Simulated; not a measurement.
Start from TaP (space group I4_1md, No. 109; a = 3.310 Å, c = 11.272 Å; a cell from a computed database, its experimental status unchecked; relaxed with 0.1 eV smearing). Axes: x, y, z lie along a, b, c of the conventional cell.

Modification: uniaxial stress, 2 GPa tension along x; all other stress components relax to zero.

Levels (PAW): PBEsol (420 eV, no spin-orbit coupling); PBEsol+SOC (420 eV, noncollinear with spin-orbit coupling).

The geometry is relaxed with PBEsol.

```
Quantity           Result
---------------  --------
PBEsol pressure  -0.7 GPa
```

With PBEsol+SOC at the same geometry, the pressure falls by 0.2 GPa, from -0.7 GPa to -0.9 GPa.

Single points use the geometry relaxed with PBEsol. The spin-orbit shifts are approximate. Load acts through the strain it causes; cell and atoms are relaxed under it. Stability under load was not tested beyond the relaxation. The runs without spin-orbit coupling are not spin-polarised.
